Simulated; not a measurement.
## (GaP)11/(InP)7 zinc blende (111) superlattice on GaP

A (111) superlattice of 11 double layers of GaP and 7 of InP (both in the zinc blende type), in-plane lattice that of GaP; the cell holds Ga11P18In7. Offsets are the edge of InP less that of GaP.

Levels used, each named beside its values: PBE (plane waves to 420 eV, PAW); r2SCAN (plane waves to 500 eV, PAW); HSE06 (plane waves to 420 eV, PAW); HSE06 with spin-orbit coupling (plane waves to 420 eV, PAW). Geometries and values that name no level are of the first. Values not marked SOC have no spin–orbit coupling; PBE gaps are too small against experiment. Its k-point mesh 9×9×1, Fermi–Dirac width 0.01 eV. HSE06 ran on meshes of its own (6×6×1, 6×6×2); its edges and gaps are taken over the mesh and over extra points off it, mostly where PBE has its edges.

The period is 60.19 Å. The in-plane lattice vector comes out as 3.894 Å and the strain of bulk InP held on this lattice, in plane and along the normal is -7.61 %, then +4.71 %. The PBE gap of the superlattice over the mesh and listed points off it comes out as 0.41 eV, the slope of the mean potential energy in GaP is +0.9 MV/cm × e and the slope of the mean potential energy in InP is -1.1 MV/cm × e. The HSE06 gap of the superlattice over the mesh and listed points off it is 1.10 eV and the r2SCAN gap of the superlattice over the mesh and listed points off it comes out as 0.76 eV. The HSE06+SOC gap of the superlattice over the mesh and listed points off it comes out as 1.06 eV. The valence offset, InP less GaP (PBE) is +0.69 eV, the conduction offset, InP less GaP (PBE) is -0.78 eV and the alignment (PBE) is type I (straddling). The valence offset, InP less GaP (HSE06 edges on the PBE line-up) is +0.73 eV and the conduction offset, InP less GaP (HSE06 edges on the PBE line-up) is -0.79 eV. The alignment (HSE06 edges on the PBE line-up) is type I (straddling).

```yaml
crystal:
  lattice:
    - [3.89351, 0.00000, 0.00000]
    - [-1.94675, 3.37188, 0.00000]
    - [0.00000, 0.00000, 60.19419]
  atoms:
    - { symbol: Ga, position: [0.00000, 0.00000, 0.99910] }
    - { symbol: P, position: [0.00000, 0.00000, 0.03872] }
    - { symbol: Ga, position: [0.33333, 0.66667, 0.05193] }
    - { symbol: P, position: [0.33333, 0.66667, 0.09152] }
    - { symbol: Ga, position: [0.66667, 0.33333, 0.10474] }
    - { symbol: P, position: [0.66667, 0.33333, 0.14433] }
    - { symbol: Ga, position: [0.00000, 0.00000, 0.15756] }
    - { symbol: P, position: [0.00000, 0.00000, 0.19715] }
    - { symbol: Ga, position: [0.33333, 0.66667, 0.21037] }
    - { symbol: P, position: [0.33333, 0.66667, 0.24996] }
    - { symbol: Ga, position: [0.66667, 0.33333, 0.26318] }
    - { symbol: P, position: [0.66667, 0.33333, 0.30277] }
    - { symbol: Ga, position: [0.00000, 0.00000, 0.31600] }
    - { symbol: P, position: [0.00000, 0.00000, 0.35558] }
    - { symbol: Ga, position: [0.33333, 0.66667, 0.36881] }
    - { symbol: P, position: [0.33333, 0.66667, 0.40840] }
    - { symbol: Ga, position: [0.66667, 0.33333, 0.42162] }
    - { symbol: P, position: [0.66667, 0.33333, 0.46121] }
    - { symbol: Ga, position: [0.00000, 0.00000, 0.47444] }
    - { symbol: P, position: [0.00000, 0.00000, 0.51404] }
    - { symbol: Ga, position: [0.33333, 0.66667, 0.52722] }
    - { symbol: P, position: [0.33333, 0.66667, 0.56658] }
    - { symbol: In, position: [0.66667, 0.33333, 0.58402] }
    - { symbol: P, position: [0.66667, 0.33333, 0.62631] }
    - { symbol: In, position: [0.00000, 0.00000, 0.64387] }
    - { symbol: P, position: [0.00000, 0.00000, 0.68617] }
    - { symbol: In, position: [0.33333, 0.66667, 0.70373] }
    - { symbol: P, position: [0.33333, 0.66667, 0.74604] }
    - { symbol: In, position: [0.66667, 0.33333, 0.76360] }
    - { symbol: P, position: [0.66667, 0.33333, 0.80591] }
    - { symbol: In, position: [0.00000, 0.00000, 0.82346] }
    - { symbol: P, position: [0.00000, 0.00000, 0.86577] }
    - { symbol: In, position: [0.33333, 0.66667, 0.88333] }
    - { symbol: P, position: [0.33333, 0.66667, 0.92564] }
    - { symbol: In, position: [0.66667, 0.33333, 0.94321] }
    - { symbol: P, position: [0.66667, 0.33333, 0.98584] }
```
